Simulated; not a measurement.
# AlP: point defects

Base system: a 16-atom supercell of AlP in the zinc blende structure (space group F-43m, No. 216) at its relaxed geometry.

```
AlP
1.0
    0.00000     5.50776     5.50776
    5.50776     0.00000     5.50776
    5.50776     5.50776     0.00000
P Al
8 8
Cartesian
  1.37694   1.37694   1.37694
  4.13082   4.13082   1.37694
  4.13082   1.37694   4.13082
  6.88469   4.13082   4.13082
  1.37694   4.13082   4.13082
  4.13082   6.88469   4.13082
  4.13082   4.13082   6.88469
  6.88469   6.88469   6.88469
  0.00000   0.00000   0.00000
  2.75388   2.75388   0.00000
  2.75388   0.00000   2.75388
  5.50776   2.75388   2.75388
  0.00000   2.75388   2.75388
  2.75388   5.50776   2.75388
  2.75388   2.75388   5.50776
  5.50776   5.50776   5.50776
```

One neutral defect a cell, atoms relaxed at fixed cell.

The values are results of Kohn–Sham DFT with the PBE functional, run with PAW and 420 eV plane waves, scalar-relativistic without spin-orbit coupling, not measurements.

```json
[
 {"case": "perfect supercell", "largest displacement of a host atom from its site in the perfect cell": "–", "pressure": "0.0 GPa"},
 {"case": "Al on a P site (antisite)", "largest displacement of a host atom from its site in the perfect cell": "0.12 Å", "pressure": "2.7 GPa"},
 {"case": "Al vacancy", "largest displacement of a host atom from its site in the perfect cell": "0.06 Å", "pressure": "-0.7 GPa"},
 {"case": "Sb on a P site", "largest displacement of a host atom from its site in the perfect cell": "0.15 Å", "pressure": "4.0 GPa"},
 {"case": "P on a Al site (antisite)", "largest displacement of a host atom from its site in the perfect cell": "0.02 Å", "pressure": "-0.3 GPa"}
]
```

Perfect AlP is non-magnetic; each defect was run from one set of starting moments. In so small a cell the defect repeats every few ångströms: this is an ordered compound, not a dilute defect. A case with no gap was solved on a k-mesh chosen for an insulator, which is coarse for it. Starting moments died away for Sb on a P site and P on a Al site (antisite), as expected where all electrons are paired.
